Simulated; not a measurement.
**LiH: thickness series**

Start from LiH in the rock salt structure (space group Fm-3m, No. 225; a = 4.007 Å). Axes: x, y, z lie along the cube axes.

Free-standing slabs (2 atom(s) a layer) normal to the z axis with 15 Å of vacuum; in-plane cell held at bulk.

Calculations: unnamed code, PBE, PAW, cutoff 420 eV, scalar-relativistic without spin-orbit coupling.

Before the change:

* **Band gap**: 2.98 eV

Task: The aim is a band gap between 1.49 eV and 1.61 eV. Which of these changes reaches it?
A. 6 layers
B. 4 layers
C. 1 layer
D. 3 layers

Result: C, 1 layer. It gives 1.53 eV; 3 layers gives 2.25 eV; 6 layers gives 2.38 eV; 4 layers gives 2.35 eV. Changes not listed may reach it too

Stability against distortions was not tested.
